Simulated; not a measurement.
A set of related cells and their work function (top / bottom face where they differ).

Cell A: a slab of Ir (fcc, Fm-3m) cut along (111), 21 atoms, hexagonal cell of 5.48 Å (26.0 Å²), symmetry P3m1 within 0.02 Å, 10.1 Å thick under 16 Å of vacuum, in-plane vectors held at the crystal's; planes from bottom to top: Ir4 × 5 | O; added, foreign or displaced atoms, above the top plane: O bound to 3 Ir at 2.05 Å; spin state with PBE: run without spin, k-point mesh 10×10×1.
```
CELL_PARAMETERS angstrom
      5.47502     0.00000     0.00000
      2.73751     4.74151     0.00000
      0.00000     0.00000    26.38035
ATOMIC_POSITIONS crystal
  Ir 0.83333 0.33333 0.30537
  Ir 0.33390 0.33219 0.30531
  Ir 0.83219 0.83390 0.30531
  Ir 0.33390 0.83390 0.30531
  Ir 0.00001 0.99998 0.38824
  Ir 0.50000 0.00000 0.38834
  Ir 0.00001 0.50001 0.38824
  Ir 0.49998 0.50001 0.38824
  Ir 0.16770 0.16615 0.47273
  Ir 0.66615 0.16615 0.47273
  Ir 0.16667 0.66667 0.47281
  Ir 0.66615 0.66770 0.47273
  Ir 0.83333 0.33333 0.55790
  Ir 0.33332 0.33337 0.55676
  Ir 0.83337 0.83332 0.55676
  Ir 0.33332 0.83332 0.55676
  Ir 0.99494 0.01012 0.64265
  Ir 0.50000 0.00000 0.63957
  Ir 0.99494 0.49494 0.64265
  Ir 0.51012 0.49494 0.64265
  O  0.16667 0.66667 0.68997
```

Cell B: a slab of Ir (fcc, Fm-3m) cut along (111), 6 atoms, hexagonal cell of 2.74 Å (6.5 Å²), symmetry P3m1 within 0.02 Å, 10.2 Å thick under 16 Å of vacuum, in-plane vectors held at the crystal's; planes from bottom to top: Ir × 5 | O; added, foreign or displaced atoms, above the top plane: O bound to 3 Ir at 2.02 Å; spin state with PBE: run without spin, k-point mesh 19×19×1.
```yaml
crystal:
  lattice:
    - [2.73751, 0.00000, 0.00000]
    - [1.36876, 2.37076, 0.00000]
    - [0.00000, 0.00000, 26.38035]
  atoms:
    - { symbol: Ir, position: [0.66667, 0.66667, 0.30576] }
    - { symbol: Ir, position: [0.00000, 0.00000, 0.38862] }
    - { symbol: Ir, position: [0.33333, 0.33333, 0.47278] }
    - { symbol: Ir, position: [0.66667, 0.66667, 0.55784] }
    - { symbol: Ir, position: [0.00000, 0.00000, 0.64388] }
    - { symbol: O, position: [0.33333, 0.33333, 0.69143] }
```

Computed with an electronic-structure code (plane waves, PAW), its PAW set soft_1, cutoff 420 eV, 500 eV for r2SCAN. The structures are at rest with PBE, within the held lattices; other levels are single points on them. Neutral cells; Fermi-Dirac smearing of at most 0.10 eV in the solids, energies taken to zero width. The lattices are those relaxed with PBE, so at other levels the solids can be strained, which adds to the spread. Larger cells are relaxed from a start prepared with the learned potential CHGNet till forces fall under 0.03 eV/Å, which some starts already meet. No structure search was made; lower ones may exist. Spin-orbit coupling is left out. No Hubbard U is applied. No correction for cell size. A dispersion term ran beside these levels; it doesn't touch the electrons. Vacuum level less Fermi level; the slabs are metallic.

### Question
Predict the work function (top / bottom face where they differ) (eV) of each cell with PBE.

### Answer
```tsv
cell	PBE
A	5.71 / 5.51
B	6.12 / 5.49
```

With PBE the top face's value of B exceeds that of A by 0.41 eV.

### Question
And at the other levels?

### Answer
```json
[
 {"system": "A", "r2SCAN": "5.83 / 5.56"},
 {"system": "B", "r2SCAN": "6.41 / 5.53"}
]
```

With r2SCAN the top face's value of B exceeds that of A by 0.58 eV.

The program is an electronic-structure code.
